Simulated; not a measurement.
Cost and result by functional for the surface energy of the (111) surface of C49 TiSi2 in its 1x1 cell (cut with top plane Si + Ti, bottom plane Si + Ti), outermost plane spacing 0.11 Å in the ideal cut, in the program (plane waves, PAW). Single points on the PBE structure, on one kind of machine; costs are rough ratios of the slab run's core time (references not counted) to the cheapest single point. r2SCAN's cost holds its higher cutoff (500 against 420 eV). Differences are taken against r2SCAN for comparison alone: no measured value is at hand, so the table doesn't rank accuracy.

Slab: 30 atoms, Si20Ti10, 11.7 Å thick at the start; k 8x6x1, smearing 0.1 eV, dipole-corrected; all atoms relaxed; held to the start's symmetry, so lower structures may exist; no spin, no spin-orbit, no U. These notes are the PBE run's.

```csv
functional,relative cost,surface energy (J/m²),less r2SCAN (J/m²)
LDA,1,2.05,0.28
RPBE,1,1.47,-0.30
PBEsol,1,1.94,0.17
r2SCAN,2,1.77,0.00
PBE (the relaxed run's value),–,1.66,-0.11
```

The values span 0.58 J/m², while the single points' costs differ by a factor of roughly 2. Differences are of unrounded values.

The program is a quantum-chemistry and plane-wave code.
